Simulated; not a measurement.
Effect of pressure −2 GPa on Be12Mo

Consider Be12Mo (space group I4/mmm, No. 139; a = 7.182 Å, c = 4.182 Å; a cell from a computed database, its experimental status unchecked).

One thing is altered: hydrostatic tension (pressure −2 GPa).

All numbers come from PBEsol, no SOC. Settings: 10×10×10 k-points, 0.05 eV Fermi–Dirac smearing.

The volume per atom rises by 0.12 Å³, from 8.30 Å³ to 8.42 Å³ and the density decreases by 0.04 g/cm³ (3.14 g/cm³ → 3.10 g/cm³). The lattice parameter a rises by 0.034 Å (7.182 Å → 7.216 Å) and the c/a ratio stays 0.582. The shortest interatomic distance increases by 0.010 Å to 2.101 Å and the enthalpy H = E + PV relative to the base's energy comes out as -0.10 eV/atom. The band gap stays zero.

Load acts through the strain it causes; cell and atoms are relaxed under it. Stability against distortions was not tested. The base started in C2/m and relaxed to I4/mmm at this level. All final runs are without spin polarisation. The density of states at the Fermi level is low, 0.14 states/eV per atom.
